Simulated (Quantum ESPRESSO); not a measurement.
**Converging shifted k-point meshes: Ge (R-3m, 2 atoms in the cell)**

```xyz
2
Lattice="0.0000 2.8431 2.8431 2.8431 0.0000 2.8431 2.8431 2.8431 0.0000" Properties=species:S:1:pos:R:3 pbc="T T T"
Ge     0.0289     0.0289     0.0289
Ge     1.4216     1.4216     1.4216
```

Method of the run: PBE, PSlibrary ultrasoft (PBE) pseudopotentials (plane waves; Quantum ESPRESSO).

Base settings: ecutwfc = 30 Ry; ecutrho = 180 Ry; occupations = smearing; smearing = fd; degauss = 0.000734986 Ry; potentials = {Ge: Ge.pbe-n-rrkjus_psl.1.0.0.UPF}; K_POINTS = automatic 8 8 8 0 0 0; conv_thr = 1e-10 Ry; mixing_beta = 0.5.

Only quantities that move along the ladder and can be compared are tabulated.

The count of work is k-points × plane waves × bands × iterations; it is no time. Core times come from one kind of shared machine, to one figure; runs under 30 s give none.

The starting cell has typed, rounded lattice constants, without a prior relaxation at this level. Its lattice was rescaled by up to half a per cent. One atom was moved a little off its site on purpose.

| K_POINTS | free energy less the last step's (meV/atom) | pressure (GPa) | largest difference of a force vector from the last step's (eV/Å) | count of work / last | core time / last (rough) |
|---|---|---|---|---|---|
| automatic 2 2 2 1 1 1 | 117.60 | 2.98 | 0.031 | 0.00039 | – |
| automatic 4 4 4 1 1 1 | 4.61 | 2.84 | 0.006 | 0.0024 | – |
| automatic 6 6 6 1 1 1 | 0.52 | 2.90 | 0.003 | 0.0072 | – |
| automatic 8 8 8 1 1 1 | 0.09 | 2.91 | 0.001 | 0.016 | – |
| automatic 10 10 10 1 1 1 | 0.02 | 2.92 | 0.001 | 0.030 | 0.04 |
| automatic 12 12 12 1 1 1 | 0.01 | 2.92 | 0.000 | 0.052 | 0.09 |
| automatic 14 14 14 1 1 1 | 0.00 | 2.92 | 0.000 | 0.081 | 0.09 |
| automatic 18 18 18 1 1 1 | 0.00 | 2.92 | 0.000 | 0.17 | 0.2 |
| automatic 22 22 22 1 1 1 | 0.00 | 2.92 | 0.000 | 0.30 | 0.3 |
| automatic 27 27 27 1 1 1 | 0.00 | 2.92 | 0.000 | 0.55 | 0.5 |
| automatic 33 33 33 1 1 1 | 0.00 | 2.92 | 0.000 | 1.0 | 1 |

Coarsest K_POINTS that holds the pressure within 0.05 GPa of the last step, with all finer ones: automatic 6 6 6 1 1 1, at 0.0072 of the last step's count of work; the step before is off by 0.08 GPa.

Coarsest K_POINTS that holds the forces within 0.01 eV/Å of the last step, with all finer ones: automatic 4 4 4 1 1 1, at 0.0024 of the last step's count of work; the step before is off by 0.031 eV/Å.

Coarsest K_POINTS that holds the free energy within 2 meV/atom of the last step, with all finer ones: automatic 6 6 6 1 1 1, at 0.0072 of the last step's count of work; the step before is off by 4.6 meV/atom.
